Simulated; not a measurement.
H interstitial started on Br in orthorhombic CsPbBr3

These are PBE, PAW (plane waves to 420 eV) values and carry that method's errors. Cell: 80 sites, 2×1×2 repeats of a cell of 20 atoms; final energies on a 1×2×1 shifted mesh. Site at the start: bound to Br(1), open side. Energies of charged states are corrected for periodic images (point charge plus alignment at distant sites). Dielectric constants: PBE linear response of the host. Host gap at this level: 2.13 eV. A cell of this size leaves errors of a few tenths of an eV.  Spin–orbit coupling is left out, which matters for these heavy elements. Each state is the lowest found from its start.

The name describes the start; the neighbours show where the atoms ended.

Charges with a result: +1, 0, −1. Others weren't obtained, and one of them could lie lower, also by skipping a charge.

```json
[
 {"charge": "+1", "moment (μB)": "not spin-polarised", "point group": "C1", "largest move off a lattice site (Å)": "0.83", "neighbours of the last H atom of the defect at the end (Å)": "Br 1.61, Br 1.86, Pb 2.96", "image correction with alignment (eV)": "0.06"},
 {"charge": "0*", "moment (μB)": "1.0", "point group": "C1", "largest move off a lattice site (Å)": "0.81", "neighbours of the last H atom of the defect at the end (Å)": "Br 1.61, Br 1.87, Pb 2.94", "image correction with alignment (eV)": "–"},
 {"charge": "−1*", "moment (μB)": "not spin-polarised", "point group": "C1", "largest move off a lattice site (Å)": "0.76", "neighbours of the last H atom of the defect at the end (Å)": "Br 1.60, Br 1.91, Pb 2.90", "image correction with alignment (eV)": "–"}
]
```

* At this level the carrier isn't localised at the defect: at charge 0 electrons occupy the conduction band; at charge −1 electrons occupy the conduction band. Such a state is shallow or no state of the defect, and this cell gives it no level.

Point groups are those of the whole cell at tolerances of 0.03 and 0.1 Å ("near" where only the looser one holds); none is given for unsettled states.

No other site or start that was run ended lower by more than 0.1 eV.

Flagged in the runs: a host whose relaxation on this sampling wasn't shown to rest, a strain field that reaches the edge of the cell.
